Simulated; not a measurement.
This concerns the formation energy of KFe2(BO)6 (F-43m) from the elements. Reaction: 6 B (R-3m) + K (bcc) + 2 Fe (bcc) + 3 O2 (gas) → KFe2(BO)6 (F-43m). Negative: the products are lower in energy. The value is per atom of the solid.

KFe2(BO)6 (F-43m), 15 atoms in the cell; this is a structure built by hand that this text hasn't matched to a measured one; spin state with PBE: net moment 5.0 μB a cell, k-point mesh 6×6×6 on the run's own vectors.
```
Fe2KB6O6
1.0
    0.00000     5.12583     5.12583
    5.12583     0.00000     5.12583
    5.12583     5.12583     0.00000
B Fe K O
6 2 1 6
Direct
  0.18118   0.81882   0.81882
  0.81882   0.18118   0.18118
  0.81882   0.81882   0.18118
  0.18118   0.18118   0.81882
  0.81882   0.18118   0.81882
  0.18118   0.81882   0.18118
  0.00000   0.00000   0.00000
  0.50000   0.50000   0.50000
  0.75000   0.75000   0.75000
  0.30391   0.69609   0.69609
  0.69609   0.30391   0.30391
  0.69609   0.69609   0.30391
  0.30391   0.30391   0.69609
  0.69609   0.30391   0.69609
  0.30391   0.69609   0.30391
```

B (R-3m), 12 atoms in the cell, k-point mesh 8×8×8 on the run's own vectors. Conventional cell: a = b = 4.8986 Å, c = 12.5463 Å, α = β = 90.00°, γ = 120.00°.

K (bcc, Im-3m), 1 atom in the cell, k-point mesh 16×16×16 on the run's own vectors. Conventional cell: a = b = c = 5.2793 Å, α = β = γ = 90.00°.

Fe (bcc, Im-3m), 1 atom in the cell; spin state with PBE: net moment 2.2 μB a cell, k-point mesh 30×30×30 on the run's own vectors. Conventional cell: a = b = c = 2.832 Å, α = β = γ = 90.00°.

An isolated O2 molecule (triplet) in a box of 11 × 11 × 13 Å.

Plane-wave PAW calculations with the program, its default PAW set, cutoff 420 eV, 500 eV for r2SCAN. The structures are at rest with PBE; other levels are single points on them. Neutral cells; Fermi-Dirac smearing of at most 0.10 eV in the solids, energies taken to zero width. The lattices are those relaxed with PBE, so at other levels the solids can be strained, which adds to the spread. A dispersion term (D3(BJ), or D4 for r2SCAN) was computed beside these levels and is taken off wherever the name lacks it. No zero-point or thermal terms. The structures are the rest points that the relaxations reached, not proven lowest. No Hubbard U is applied. No search over spin orders was made beyond those shown. The state moves with the level: Fe (bcc) has a net moment of 2.6 μB with r2SCAN and 2.2 μB with PBE. Where moments are parallel, another order may lie lower.

Predict the value from r2SCAN.

-1.38 eV/atom, for 6 B (R-3m) + K (bcc) + 2 Fe (bcc) + 3 O2 (gas) → KFe2(BO)6 (F-43m).

List the value at the remaining levels and say how far they part.


| Level | value (eV/atom) | less r2SCAN |
|---|---|---|
| PBE | -1.26 | 0.12 |

The levels shown span 0.12 eV/atom, from r2SCAN (-1.38) to PBE (-1.26).
